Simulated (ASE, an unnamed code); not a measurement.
Si2Mo, cell Si36Mo18, melted well above this temperature first, then held at a temperature still above the compound's melting point [in the CHGNet run: it was liquid; mean temperature 2493 K (target 2480 K); density 5.20 g/cm³, volume +20 % from the start crystal's; mean pressure 1.0 GPa against a target of 0], 2480 K. 6 frames were taken from MD with the machine-learned potential CHGNet 0.3.0 (ASE) and computed both with the unnamed code with PBE and with the machine-learned potential CHGNet 0.3.0.

| Item | Value |
|---|---|
| plane-wave cutoff | 420 eV |
| k-points | one point, (1/4, 1/4, 1/4) |
| Fermi-Dirac width | 0.214 eV |
| spin | not polarised; no spin-orbit coupling |

The cell was prepared with CHGNet: melt: 800 steps of 1.5 fs, 3800 K, NVT (Langevin); cool: 300 steps of 1.5 fs, 3800 to 2645 K, NVT (Langevin); cool: 400 steps of 1.5 fs, 2645 to 2480 K, Langevin with a Berendsen-type barostat every 10 steps; settle: 800 steps of 1.5 fs, 2480 K, Langevin with a Berendsen-type barostat every 10 steps; hold: 300 steps, 2480 K, NVT (Langevin) at the mean cell. Atoms moved only 1.5 Å² (mean square) in the hot stage, so mixing may be incomplete. On the run's last frame a denser k-mesh moved the forces by 0.078 eV/Å rms, the static pressure by -0.03 GPa and the free energy by 1 meV/atom, which is about how far such values are converged.

### Question
Is the potential accurate for this state? Give its errors.

### Answer

- rms force component in DFT: 1.20 eV/Å
- rms force difference, CHGNet less DFT: 0.481 eV/Å
- relative force difference: 40 %
- slope of CHGNet against DFT forces: 1.15
- rms difference of relative energies: 7.6 meV/atom
- spread of DFT energies over the frames: 14.0 meV/atom
- static pressure, CHGNet less DFT: -2.36 GPa
- force difference by element: Mo 0.612, Si 0.399 eV/Å
Forces are off by 40 % of their rms size. The potential was trained on another code's PBE and PBE+U relaxation paths of database crystals (MPtrj), so part of the difference is that of settings: a denser k-mesh moves the DFT forces of one frame by 0.078 eV/Å rms and its pressure by -0.03 GPa.
